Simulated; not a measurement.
Start from ZnF2 in the rutile structure (space group P4_2/mnm, No. 136; a = 4.8011 Å, c = 3.1749 Å). Axes: x, y, z lie along a, b, c of the conventional cell.

Calculations: plane-wave PAW DFT at the PBE level (unnamed code 420 eV), scalar-relativistic without spin-orbit coupling.

Base values:

- Shortest interatomic distance = 2.067 Å

One thing is altered: a pure shear with ε_xz = ε_zx = 0.0033, atoms relaxed at fixed cell.

### Question
Estimate the effect on the stress, energy relative to the base and shortest interatomic distance.

### Answer
The stress (xx, yy, zz, yz, xz, xy; compression positive) comes out as (0.01, 0.01, 0.00, 0.00, -0.22, 0.00) GPa; the energy stays essentially unchanged; the shortest interatomic distance hardly moves (2.067 Å against 2.065 Å).

The cells carry an imposed strain or load. Whether these cells are dynamically stable was not tested.
